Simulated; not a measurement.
**Effect of Mo → Si on Mo3Os**

Consider Mo3Os in the A15 (Cr3Si type) structure (space group Pm-3n, No. 223; a = 4.9427 Å).

It is then changed as follows: every Mo is replaced by Si, then cell and atoms are relaxed.

Computed with DFT with PBEsol, PAW potentials and a 420 eV plane-wave cutoff, no spin-orbit coupling. Γ-centred 10×10×10 mesh, Fermi–Dirac width 0.05 eV.

The volume per atom falls by 1.769 Å³, from 15.09 Å³ to 13.33 Å³ and the density decreases by 4.60 g/cm³ to 8.55 g/cm³. The lattice parameter a falls by 0.201 Å (4.943 Å → 4.742 Å) and the band gap stays zero.

No phonon test of stability was made. As relaxed here, OsSi3 is a hypothetical phase, not in the database extracts checked. The final runs are not spin-polarised. The density of states at the Fermi level is lower in OsSi3 (0.81 states/eV/atom) than in Mo3Os (1.01 states/eV/atom).
